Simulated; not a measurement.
Take BaTiO3 (space group R3m, No. 160; a = 5.635 Å, c = 6.925 Å (hexagonal axes)) as the base.

Now apply this change: electron doping at 1.0×10^22 cm⁻³ (0.635 per cell), with a uniform compensating background at fixed cell and a 300 K Fermi–Dirac width.

Computed with PBEsol (PAW, no spin-orbit coupling).

Base, band edges from the VBM (valence, conduction): Γ -0.31, 2.32; F -0.05, 3.90; S₂ -0.05, 3.90; S₀ -0.05, 3.90; L -0.78, 2.48; H₀ 0.00, 4.42; H₂ 0.00, 4.42; T 0.00, 4.42 eV.

Problem. Give the band edges at the high-symmetry points of the new zone, measured from its valence-band maximum.

Solution. 
| point | valence edge (eV) | conduction edge (eV) |
|---|---|---|
| Γ | -0.03 | 2.55 |
| T | 0.00 | 5.19 |
| H₂ | 0.00 | 5.19 |
| H₀ | 0.00 | 5.19 |
| L | -0.57 | 2.77 |
| S₀ | -0.06 | 4.47 |
| S₂ | -0.06 | 4.47 |
| F | -0.06 | 4.47 |

The gap is 2.55 eV, indirect, T → Γ.

Charged cell with a jellium background: band edges are those of the host's band count, energies are not comparable with the neutral cell, and many-body gap narrowing is missing. No phonon test of stability was made. All final runs are without spin polarisation. This is not the structure that BaTiO3 has at room temperature and ambient pressure.
